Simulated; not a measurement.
Unnamed-code run on MnS (F-43m, 2 atoms in the cell): self-consistent single point

Level of theory: LDA (PW92), default PAW files made with PBE (plane waves; the unnamed code).

Input:

Unnamed-code input:
```yaml
crystal:
  lattice:
    - [0.000000, 2.480885, 2.480885]
    - [2.480885, 0.000000, 2.480885]
    - [2.480885, 2.480885, 0.000000]
  atoms:
    - { symbol: Mn, position: [0.000000, 0.000000, 0.000000], spin: 4.0 }
    - { symbol: S, position: [0.250000, 0.250000, 0.250000] }
basis:
  ecutwfc: 420.0
kpoints:
  mp_grid:
    grid: [11, 11, 11]
hamiltonian:
  xc: lda
  pseudopotentials:
    kind: paw
magnetization:
  spin_polarized: true
scf:
  occupations:
    method: gaussian
    width: 0.1
output:
  forces: true
  eigenvalues: true
  stress: true
```

Log, with long lists cut:

```
WARN dft: RAYON_NUM_THREADS=1 ignored (pool sized by the plan → 1); use --threads N
Pseudopotentials: kind: paw
Pseudopotential: Mn, paw, valence charge 15
Pseudopotential: S, paw, valence charge 6
Crystal: 2 atoms, lattice volume = 30.539 Å³
Basis set: ecut = 420 eV, 609 PW (Γ)
Bands: 17, of which v1, the nominal top of the filled ones, is band 11 counted from 1 (10 counted from 0)
Symmetry: 24 space group operations
Space group: F-43m (ITA 216), of the structure as read, at distance tolerance 3.1e-5 Å
Magnetic group: BNS 216.74 (UNI 1576), of the structure as read, at distance tolerance 3.1e-5 Å
k-points: 56 of 1331 (time reversal used)
PAW frozen core: Mn, regenerated for the run's functional, and the local potential with it
PAW frozen core: S, regenerated for the run's functional, and the local potential with it
Initial density: superposition of atomic densities (chi_scale 0.1, normalization cell, long waves kept (reshape's long-wave potential 0.00 eV rms))
Starting moments: Σ|m| = 4 μB on 1 of 2 sites
Initial wavefunctions: pseudopotential atomic-orbital guess
Eigensolver: davidson
Functional: x = slater, c = lda
SCF iter   1: F=—  HF=-4710.135493 eV  |F-HF|=—  |Δ(HF+E_count)|=         —  Δρ=1.13e-1 (↑8.09e-2 ↓1.13e-1)  dr2=8.80e-1  dr2_m=2.51e0  M=2.324 μB ∫|m|=2.417 μB  β_m=0.30  ethr=3.10e-3  ⟨swp⟩=5.1  Hψ=9542  notcnv=0
Mixer restart at iter 1: flushing history
all-band conjugate gradients solve this SCF's bands
preconditioner: auto → Kerker (q_TF=auto, 2.563 Å⁻¹)
spin=Collinear: Kerker preconditioning applied to the charge; magnetization (m = ρ↑ − ρ↓) channel mixes plain (no charge-response kernel on spin).
SCF iter   2: F=—  HF=-4710.788319 eV  |F-HF|=—  |Δ(HF+E_count)|=         —  Δρ=1.08e-1 (↑8.68e-2 ↓1.08e-1)  dr2=5.93e-1  dr2_m=2.57e0  M=1.874 μB ∫|m|=1.982 μB  β_m=0.30  ethr=3.10e-3  ⟨swp⟩=2.0  Hψ=3314  notcnv=0  defer=172
Mixer restart at iter 2: flushing history
SCF iter   3: F=—  HF=-4711.190903 eV  |F-HF|=—  |Δ(HF+E_count)|=   4.03e-1  Δρ=1.03e-1 (↑8.61e-2 ↓1.03e-1)  dr2=4.57e-1  dr2_m=2.43e0  M=1.477 μB ∫|m|=1.594 μB  β_m=0.14  ethr=2.82e-3  ⟨swp⟩=2.0  Hψ=2397  notcnv=0  defer=174
SCF iter   4: F=—  HF=-4711.645633 eV  |F-HF|=—  |Δ(HF+E_count)|=         —  Δρ=7.07e-2 (↑6.13e-2 ↓7.07e-2)  dr2=1.57e-1  dr2_m=1.20e0  M=0.488 μB ∫|m|=0.563 μB  β_m=0.65  ethr=2.17e-3  ⟨swp⟩=2.2  Hψ=2992  notcnv=0  defer=189
Mixer restart at iter 4: flushing history
SCF iter   5: F=—  HF=-4711.601650 eV  |F-HF|=—  |Δ(HF+E_count)|=   4.40e-2  Δρ=3.25e-2 (↑3.10e-2 ↓3.25e-2)  dr2=5.08e-2  dr2_m=2.72e-1  M=0.392 μB ∫|m|=0.438 μB  β_m=0.82  ethr=7.46e-4  ⟨swp⟩=2.2  Hψ=3281  notcnv=0  defer=196
SCF iter   6: F=—  HF=-4711.574019 eV  |F-HF|=—  |Δ(HF+E_count)|=   2.76e-2  Δρ=6.85e-3 (↑1.56e-3 ↓6.85e-3)  dr2=1.45e-2  dr2_m=4.08e-3  M=0.245 μB ∫|m|=0.264 μB  β_m=0.74  ethr=2.42e-4  ⟨swp⟩=2.5  Hψ=3392  notcnv=0  defer=206
SCF iter   7: F=—  HF=-4711.568824 eV  |F-HF|=—  |Δ(HF+E_count)|=   5.20e-3  Δρ=3.52e-3 (↑3.52e-3 ↓1.76e-3)  dr2=5.23e-3  dr2_m=3.32e-4  M=0.237 μB ∫|m|=0.253 μB  β_m=0.72  ethr=6.90e-5  ⟨swp⟩=3.0  Hψ=3810  notcnv=0  defer=217
SCF iter   8: F=—  HF=-4711.569876 eV  |F-HF|=—  |Δ(HF+E_count)|=   1.05e-3  Δρ=1.45e-3 (↑1.45e-3 ↓1.31e-3)  dr2=1.99e-3  dr2_m=5.69e-6  M=0.222 μB ∫|m|=0.235 μB  β_m=0.86  ethr=2.49e-5  ⟨swp⟩=2.1  Hψ=2415  notcnv=0  defer=210
SCF iter   9: F=—  HF=-4711.570128 eV  |F-HF|=—  |Δ(HF+E_count)|=   2.52e-4  Δρ=1.49e-4 (↑1.35e-4 ↓1.49e-4)  dr2=1.34e-5  dr2_m=1.79e-6  M=0.222 μB ∫|m|=0.235 μB  β_m=0.93  ethr=9.46e-6  ⟨swp⟩=2.7  Hψ=2782  notcnv=0  defer=204
SCF iter  10: F=—  HF=-4711.570133 eV  |F-HF|=—  |Δ(HF+E_count)|=   5.00e-6  Δρ=1.48e-4 (↑1.48e-4 ↓9.83e-5)  dr2=1.67e-5  dr2_m=2.11e-7  M=0.223 μB ∫|m|=0.235 μB  β_m=0.93  ethr=6.37e-8  ⟨swp⟩=2.2  Hψ=2865  notcnv=0  defer=204
SCF iter  11: F=—  HF=-4711.570133 eV  |F-HF|=—  |Δ(HF+E_count)|=   7.68e-7  Δρ=4.10e-5 (↑4.10e-5 ↓2.59e-5)  dr2=1.88e-7  dr2_m=2.94e-7  M=0.223 μB ∫|m|=0.235 μB  β_m=0.97  ethr=6.37e-8  ⟨swp⟩=2.0  Hψ=2185  notcnv=0  defer=204
SCF iter  12: F=—  HF=-4711.570133 eV  |F-HF|=—  |Δ(HF+E_count)|=   2.25e-8  Δρ=9.97e-6 (↑9.97e-6 ↓5.28e-6)  dr2=2.19e-8  dr2_m=1.46e-8  M=0.223 μB ∫|m|=0.236 μB  β_m=0.98  ethr=8.96e-10  ⟨swp⟩=2.5  Hψ=2604  notcnv=0  defer=204
SCF iter  13: F=—  HF=-4711.570133 eV  |F-HF|=—  |Δ(HF+E_count)|=   3.40e-9  Δρ=2.23e-6 (↑2.23e-6 ↓8.50e-7)  dr2=2.21e-9  dr2_m=1.90e-10  M=0.223 μB ∫|m|=0.236 μB  β_m=0.99  ethr=1.04e-10  ⟨swp⟩=1.8  Hψ=2293  notcnv=0  defer=204
SCF iter  14: F=-4711.570133 eV  HF=-4711.570133 eV  |F-HF|=7.01e-10  |Δ(HF+E_count)|=  2.53e-10  Δρ=9.59e-7 (↑6.35e-7 ↓9.59e-7)  dr2=8.13e-10  dr2_m=9.17e-12  M=0.223 μB ∫|m|=0.236 μB  ethr=1.05e-11  ⟨swp⟩=6.4  Hψ=7992  notcnv=0
SCF 1 converged in 14 iterations: F = -4711.570133 eV  dr2 = 8.13e-10
WARN: the starting moments were not kept: the SCF closed with an absolute magnetisation of 2.3e-1 μB, where they sum to 4 μB in size (1 site) …
SCF converged after 14 iterations
Magnetization: 0.2232 μB (10.6116 up, 10.3884 down)
Absolute magnetization: 0.2360 μB (∫|ρ↑−ρ↓|, with the PAW one-centre terms)
Spin contamination: 0.0015 ħ² per cell (⟨S²⟩ above its minimum at these occupations)
Per-site moments (μB) at R_I (Å): [(0.1923169937619598, 0.8862601414704496), (-0.0030120546890149975, 0.8862601414704496)]
Free energy (F): -4711.570133 eV
Harris-Foulkes:  -4711.570133 eV  (|F-HF|=7.01e-10)
Internal energy: -4711.557061 eV  (E = F + TS)
E sigma→0 (E₀):  -4711.563597 eV
Entropy (-TS):   -0.013071 eV (-6.536 meV/atom)
Fermi energy:    11.256130 eV
--- Per-component energies (eV) ---
  E_band       = -265.412587
  E_kinetic    = 421.007446
  E_local      = -2457.963671  (includes V_loc(G=0)·N_el)
  E_nonlocal   = 274.597304
  E_hartree    = 1019.288500
  E_xc         = -211.272868
  E_vxc        = -235.823932  (∫ρ·V_xc dr)
  E_paw        = -1811.883991  (= ΣΔE_a)
  E_vpaw       = -305.808388  (= ΣTr[D̂ρ^β])
  E_aug_tail   = -0.000009  (compensation charges beyond the density's cutoff)
  E_ewald      = -1945.866923
  E_core_change = 0.537151  (= ΣΔE_core)
  E_smearing   = -0.013071  (= −TS)
  E_closure    = -0.000000  (closes the sum)
  Σ components = -4711.570133   (vs F -4711.570133, Δ=0.00e0)
--- Forces (eV/Å), atoms counted from 1 ---
  atom   1  Mn    -0.00000000     0.00000000     0.00000000
  atom   2  S      0.00000000     0.00000000     0.00000000
  max |Σ_I F_I| component: 2.59e-16 eV/Å
--- Stress (GPa, compression-positive) ---
       -8.176526       0.000000       0.000000
        0.000000      -8.176526      -0.000000
        0.000000      -0.000000      -8.176526
  P = ⅓ Tr σ = -8.1765 GPa (-81.765 kbar)
  The stress holds the Pulay correction. Without it, at fixed plane waves, as pw.x and ABINIT print it: P = -8.2121 GPa
--- Band table (eV; the first three rows and the last of 112) ---
  k-point 0 ↑: bands = ["-67.0013", "-36.1754", "-36.1754", "-36.1754", "-3.8961", "6.5890", "6.5890", "6.5890", "10.4375", "10.4375", "14.8691", "14.8691", "14.8691", "14.8934", "19.0064", "19.0064", "19.0064"]
  k-point 1 ↑: bands = ["-67.0012", "-36.1775", "-36.1757", "-36.1757", "-3.8100", "6.4213", "6.6190", "6.6190", "10.4134", "10.4134", "14.2042", "14.7515", "14.7515", "15.4613", "18.9818", "19.1905", "19.1905"]
  k-point 2 ↑: bands = ["-67.0008", "-36.1830", "-36.1766", "-36.1766", "-3.5687", "5.9967", "6.6952", "6.6952", "10.3767", "10.3767", "13.2380", "14.4324", "14.4324", "16.1660", "18.9936", "19.5877", "19.5877"]
  k-point 55 ↓: bands = ["-66.7856", "-35.9888", "-35.9830", "-35.9773", "-2.1968", "5.5000", "6.0545", "7.1696", "9.5510", "10.4242", "11.2726", "11.8453", "12.7012", "18.2155", "20.0037", "20.9226", "21.1561"]
```

The run converged in 14 iterations.

The starting cell comes from a database of computed structures (which also holds hypothetical and non-ambient phases and stackings), without a prior relaxation at this level. Its lattice was rescaled by up to half a per cent. The moments shrank to a small part of their start, a low-spin state that need not be the lowest. Real zinc-blende MnS is a high-spin antiferromagnet with a much larger cell, so this small, nearly non-magnetic cell is a hypothetical one and its metallic bands don't describe the real material. The program warned that a starting moment was not kept. With a pressure of about -8 GPa the cell is away from its equilibrium volume at this level. The unnamed code's pressure includes its estimate of the finite-basis (Pulay) stress.
